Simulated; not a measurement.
## PBE against r2SCAN: Mg3Sb2, pressure 9 GPa

The parent structure is Mg₃Sb₂ (space group P-3m1, No. 164; a = 4.596 Å, c = 7.272 Å).

(Cell as relaxed with PBE.)

Levels (PAW): PBE (420 eV, no SOC); r2SCAN (500 eV, no spin-orbit coupling).

Each level relaxes its own structure.

```
base                      PBE    r2SCAN
-------------------  --------  --------
volume per atom      26.60 Å³  26.18 Å³
lattice parameter a   4.596 Å   4.567 Å
band gap              0.15 eV   0.61 eV
```

One thing is altered: cell and atoms relaxed at a pressure of 9 GPa.

| quantity | PBE | r2SCAN |
|---|---|---|
| lattice parameter a | 4.374 Å | ? |
| band gap | zero | ? |
| c/a ratio | 1.571 | ? |

Predict the r2SCAN column.


- lattice parameter a, r2SCAN: 4.363 Å
- band gap, r2SCAN: 0.34 eV
- c/a ratio, r2SCAN: 1.575

PBE's lattice parameter a lies 0.0117 Å above r2SCAN's (0.3 %); they disagree on the band gap; PBE's c/a ratio lies 0.0031 below r2SCAN's. Neither level is exact; r2SCAN is the comparison here, not a measurement.

Spin-orbit coupling, missing from the scalar runs, can matter with Sb. Load acts through the strain it causes; cell and atoms are relaxed under it. No phonon test of stability was made. No other phases were tried under pressure. All final runs are without spin polarisation. A zero or small gap of Mg3Sb2 can be the functional's error rather than a property of the material.
